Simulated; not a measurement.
Functionals compared on H on the 1x1 (10-10) surface of wurtzite AlN (cut with top plane Al + N), one in a 2x1 cell, started at the site 'top Al', in the program (plane waves, PAW). The structure was relaxed with PBE; the other rows are single points on it, each with its references at the same level. Cutoff 420 eV (500 eV for r2SCAN). The points keep PBE's geometry, so the relaxation of a polaron and the settling of charge on one site are left out. HSE06 used the coarser mesh 3x3x1.

Host crystal: wurtzite AlN, with a band gap (PBE, scalar-relativistic without spin-orbit coupling).

Slab: 33 atoms, 8.9 Å thick at the start under the adsorbate (thin: gaps and levels are the slab's own); k 3x4x1, smearing 0.01 eV, dipole-corrected; 16 atoms held, the rest relaxed; start symmetry kept, larger cells not searched; spin-polarised, ending with about 1.0 μB a cell; orders that need a larger cell were not tried, no spin-orbit, no U, no dispersion correction. It is one chosen start, not shown to be the lowest state of the adsorbate. These notes are the PBE run's. RPBE: The program's check for a lower electronic state was not made. r2SCAN: The program's check for a lower electronic state was not made. HSE06: The program's check for a lower electronic state was not made. Adsorption energies are against ½ H2(g). A negative adsorption energy means that the adsorbate is more stable on the surface than in its reference.

| functional | adsorption energy (eV) | magnetic moment of the cell (μB) |
|---|---|---|
| PBE | 0.86 | 1.00 |
| RPBE | 0.85 | 1.00 |
| r2SCAN | [?] | 1.00 |
| HSE06 | 0.77 | 1.00 |

**Question.** What belongs in the gaps?

**Answer.** 
- r2SCAN, adsorption energy (eV): 0.68

The program is a quantum-chemistry and plane-wave code.
